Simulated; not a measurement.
## Quick settings and what they miss: CsPbBr₃ (Amm2, 10 atoms in the cell)

Self-consistent single point.

```yaml
crystal:
  lattice:
    - [6.03677, 0.00000, 0.00000]
    - [0.00000, 5.81233, 5.80698]
    - [0.00000, -5.81233, 5.80698]
  atoms:
    - { symbol: Cs, position: [0.50000, 0.49435, 0.49435] }
    - { symbol: Cs, position: [0.50000, 0.99685, 0.99685] }
    - { symbol: Pb, position: [0.00000, 0.99277, 0.49169] }
    - { symbol: Pb, position: [0.00000, 0.49169, 0.99277] }
    - { symbol: Br, position: [0.00000, 0.18014, 0.80542] }
    - { symbol: Br, position: [0.00000, 0.80542, 0.18014] }
    - { symbol: Br, position: [0.50000, 0.48619, 0.99301] }
    - { symbol: Br, position: [0.50000, 0.99301, 0.48619] }
    - { symbol: Br, position: [0.00000, 0.30648, 0.30648] }
    - { symbol: Br, position: [0.00000, 0.68111, 0.68111] }
```

Method of the run: LDA (PW92), PAW files made with PBE (plane waves).

Base settings: basis.ecutwfc = 420 eV; kpoints.mp_grid.grid = 3 3 3; hamiltonian.xc = lda; hamiltonian.pseudopotentials = {kind: paw} (the program's default PAW files); scf.occupations.method = gaussian; scf.occupations.width = 0.02 eV.

Tight run (finer mesh or higher cutoff; not a proven limit): basis.ecutwfc: 420 eV → 590 eV; kpoints.mp_grid.grid: 3 3 3 → 5 5 5; scf.convergence.dr2_threshold: default (1e-07 eV) → 1e-09 eV. It gave top of the valence band (on the code's own zero) 2.78 eV; gap on the k-point mesh 2.15 eV; pressure -1.92 GPa; largest force (vector length) 0.016 eV/Å.

Quick runs, as changes from the base:
- A: the base itself
- B: basis.ecutwfc: 420 eV → 295 eV; kpoints.mp_grid.grid: 3 3 3 → 4 4 4
- C: basis.ecutwfc: 420 eV → 335 eV; kpoints.mp_grid.grid: 3 3 3 → 2 2 2; kpoints.mp_grid.shift: default → 0.5 0.5 0.5
- D: basis.ecutwfc: 420 eV → 210 eV; kpoints.mp_grid.grid: 3 3 3 → 2 2 2; scf.convergence.dr2_threshold: default (1e-07 eV) → 0.001 eV

Gaps are read on each run's own mesh, which may miss the band edges. The tight run's 5 5 5 mesh does miss them: odd meshes skip the zone-boundary point (1/2, 0, 0), which the unshifted even meshes of B and D hold, and these find smaller gaps. The tight run's gap is thus too wide, and the negative gap differences of B and D come mainly from its mesh, not from theirs.

The count of work is k-points × plane waves × bands × iterations; it is no time. 

Pressures in the table are the program's without its Pulay estimate, at a fixed set of plane waves; the tight run's value above holds the estimate.

The starting cell comes from a database of computed structures (which also holds hypothetical and non-ambient phases and stackings), without a prior relaxation at this level. Its lattice was rescaled by a random factor within 2.5 % of one. Spin-orbit coupling is off.

```csv
run,energy less tight (meV/atom),pressure less tight (GPa),largest miss in a force vector (eV/Å),gap on the mesh less tight (eV),count of work / tight
A,-5.1,-0.08,0.008,0.221,0.14
B,37.6,-1.20,0.005,-0.457,0.22
C,-24.8,-0.47,0.027,1.078,0.025
D,1144.8,-21.31,0.038,-0.288,0.023
```

Among the runs at the tight run's level, the energy misses run from 5.1 to 1144.8 meV/atom.

Left out of this page: 2 runs of the series outside the window shown, repeating another row's setting, or not comparable.

Keys are those of the program.
